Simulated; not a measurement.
Input and output of a self-consistent single point for HgPd5Se (P4/mmm, 7 atoms in the cell) (unnamed code).

Level of theory: PBEsol with spin-orbit coupling, PAW files made with PBE (plane waves; the unnamed code).

```xyz
7
Lattice="4.0464 0.0000 0.0000 0.0000 4.0464 0.0000 0.0000 0.0000 7.1256" Properties=species:S:1:pos:R:3 pbc="T T T"
Hg     2.0232     2.0232     0.0000
Pd     0.0000     0.0000     0.0000
Pd     2.0232     0.0000     5.0833
Pd     2.0232     0.0000     2.0423
Pd     0.0000     2.0232     5.0833
Pd     0.0000     2.0232     2.0423
Se     0.0000     0.0000     3.5628
```

Reference input (self-consistent single point, DFT, PBEsol, plane waves, PAW files made with PBE): kpoints.mp_grid.grid = 6 6 3; hamiltonian.xc = pbesol; hamiltonian.pseudopotentials = {kind: paw} (the program's default PAW files); scf.occupations.method = gaussian; scf.occupations.width = 0.272 eV. This run's input differs from it in these lines:

Unnamed-code input:
```diff
@@ -21,3 +21,6 @@
     paw: { folder: ./paw }
-    kind: paw
+    kind: paw_fr
+magnetization:
+  noncollinear: true
+  spin_orbit: true
 scf:
```

Output (repeated stretches shortened):

```
SCF iter   1: F=—  HF=-53687.937556 eV  |F-HF|=—  |Δ(HF+E_count)|=         —  Δρ=1.47e-1  dr2=4.27e1  dr2_m=0.00e0 (ungated)  ethr=3.10e-3  |M|=0.00e0 ∫|m|=0.00e0 μB  |m|>n=0.0e0 m-floor=0.0e0 τ_xc=0.0e0  β_m=0.30  ⟨swp⟩=7.2  Hψ=7353  notcnv=0  defer=10
all-band conjugate gradients solve this SCF's bands
preconditioner: auto → Kerker (q_TF=auto, 2.764 Å⁻¹)
spin=Noncollinear: Kerker preconditioning applied to the charge; magnetization (m_x, m_y, m_z) channels mix plain (no charge-response kernel on spin).
   [... lines left out ...]
SCF iter  11: F=—  HF=-53679.560543 eV  |F-HF|=—  |Δ(HF+E_count)|=   4.82e-7  Δρ=2.30e-5  dr2=1.07e-6  dr2_m=0.00e0 (ungated)  ethr=5.21e-9  |M|=0.00e0 ∫|m|=0.00e0 μB  |m|>n=0.0e0 m-floor=0.0e0 τ_xc=0.0e0  β_m=0.98  ⟨swp⟩=2.0  Hψ=2025  notcnv=0  defer=310
SCF iter  12: F=-53679.560542 eV  HF=-53679.560543 eV  |F-HF|=2.99e-8  |Δ(HF+E_count)|=   5.22e-9  Δρ=6.90e-6  dr2=7.53e-8  dr2_m=0.00e0 (ungated)  ethr=7.94e-11  |M|=0.00e0 ∫|m|=0.00e0 μB  |m|>n=0.0e0 m-floor=0.0e0 τ_xc=0.0e0  ⟨swp⟩=9.7  Hψ=7593  notcnv=0
SCF 1 converged in 12 iterations: F = -53679.560542 eV  dr2 = 7.53e-8
Magnetization: |M| = 0.0000 μB,  M = (+0.0000, +0.0000, +0.0000) μB
Absolute magnetization: 0.0000 μB (∫|m|)
  site 0: m = (+0.0000, +0.0000, +0.0000) μB, |m| = 0.0000 μB  (R = 1.18 Å)
  site 1: m = (+0.0000, +0.0000, +0.0000) μB, |m| = 0.0000 μB  (R = 1.18 Å)
  site 2: m = (+0.0000, +0.0000, +0.0000) μB, |m| = 0.0000 μB  (R = 1.04 Å)
  site 3: m = (+0.0000, +0.0000, +0.0000) μB, |m| = 0.0000 μB  (R = 1.04 Å)
  site 4: m = (+0.0000, +0.0000, +0.0000) μB, |m| = 0.0000 μB  (R = 1.04 Å)
  site 5: m = (+0.0000, +0.0000, +0.0000) μB, |m| = 0.0000 μB  (R = 1.04 Å)
  site 6: m = (+0.0000, +0.0000, +0.0000) μB, |m| = 0.0000 μB  (R = 1.04 Å)
Free energy (F): -53679.560542 eV
Internal energy: -53679.457443 eV  (E = F + TS)
E sigma→0 (E₀):  -53679.508993 eV
   [... lines left out ...]
Fermi energy:    17.313436 eV
   [... lines left out ...]
  atom   7  Se     0.00000000    -0.00000000     0.00000000
--- Stress (GPa, compression-positive) ---
       -5.169406      -0.000000      -0.000000
       -0.000000      -5.169406      -0.000000
       -0.000000      -0.000000      -5.374101
  P = ⅓ Tr σ = -5.2376 GPa (-52.376 kbar)
  The stress holds the Pulay correction. Without it, at fixed plane waves, as pw.x and ABINIT print it: P = -5.3467 GPa
```

The run converged in 12 iterations. No starting moments were set, so the magnetization was held at zero: the zero moments are imposed and don't test for magnetism. Against the reference run the pressure goes from -5.01 to -5.24 GPa and the largest force goes from 0.003 to 0.030 eV/Å.

The starting cell comes from a database of computed structures (which also holds hypothetical and non-ambient phases and stackings), without a prior relaxation at this level. With a pressure of about -5 GPa the cell is away from its equilibrium volume at this level. The unnamed code's pressure includes its estimate of the finite-basis (Pulay) stress.

Cost on one core of a shared machine: roughly 50 s.
